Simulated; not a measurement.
**HfC: transverse stress against strain**

HfC (rock salt, Fm-3m, 12.579 Å³/atom at rest, cube axes along x, y and z) under a strain ε along a cube axis (axis z), the other axes held. PBE in a plane-wave DFT program (PAW, default set), 420 eV, 21×21×21 Γ-centred mesh, Fermi-Dirac smearing 0.10 eV; ions are relaxed within the symmetry of each cell. Stress is positive for a compressed cell.

Here s stands for strain and y for stress xx.

```csv
strain (%),stress xx (GPa)
-1.50,1.58
-1.00,1.04
-0.50,0.52
0.00,0.01
0.50,-0.49
1.00,-0.99
1.50,-1.47
3.00,?
```

### Question
Fit y against s with a straight line, and predict the withheld value at s = 3.00.

### Answer
Means: s 0, y 0.029. About the means, the sum of products is -7.1100 and the sum of squares of s is 7.0000; the slope is their ratio. Least squares gives y = 0.029 - 1.0157·s. Residuals (row less fit): 0.027, -0.005, -0.017, -0.019, -0.011, -0.003, 0.025; standard error 0.021 (degrees of freedom: 5). The slope gives the elastic constant C12 = 102 ± 0.8 GPa. At the withheld row, y = 0.029 - 1.0157 × 3.0 = -3.018 GPa. The calculation gives -2.88 GPa, 0.138 GPa above the prediction (3.1 % of the range of y in the table). The row lies outside the fitted rows, so this is an extrapolation. From the scatter of the fitted rows alone, a prediction at this place has a standard error of 0.032 GPa, so the miss is 4.3 times that.

One order more, fitted to all 13 runs of the series, follows each within 0.01, so the miss is the next term of a smooth law. In a metal these values are sensitive to mesh and smearing; energies are taken to zero smearing, stresses follow the free energy. Rows are the converged runs of the series near zero and its far end; series whose fitted rows scatter by over a few per cent of the range, as at a crossing or softening among them, aren't shown in this form. Most that stay on the fit to the last digits aren't either.
